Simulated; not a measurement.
CdS (P6_3mc): electron mass 0.182 mₑ, hole mass 1.13 mₑ, dielectric constants ε∞ = 6.27 and ε₀ = 9.61, effective LO phonon energy 36 meV (band masses from HSE06, rigid bands run with cell and atoms relaxed with PBEsol; dielectric constants and zone-centre modes from the program with PBEsol on its own relaxed cell).

Task: Estimate a shallow donor's binding energy, its radius and the Mott density in the hydrogenic model.

Result: E_d = 13.606 eV × m/ε₀² = 26.8 meV and a = 0.0529 nm × ε₀/m = 2.79 nm; n^(1/3) a = 0.26 gives 8.1e17 cm⁻³. The orbit spans many cells, so the model is sensible.

Task: Bracket the exciton binding energy.

Result: The reduced mass is 0.157 mₑ, which gives 23.1 meV with ε₀ and 54.3 meV with ε∞. The phonon energy lies between the two, so neither limit holds, and the model's value lies between them.

Isotropic masses (harmonic means over directions) and a parabolic band; the masses carry the functional's gap error.
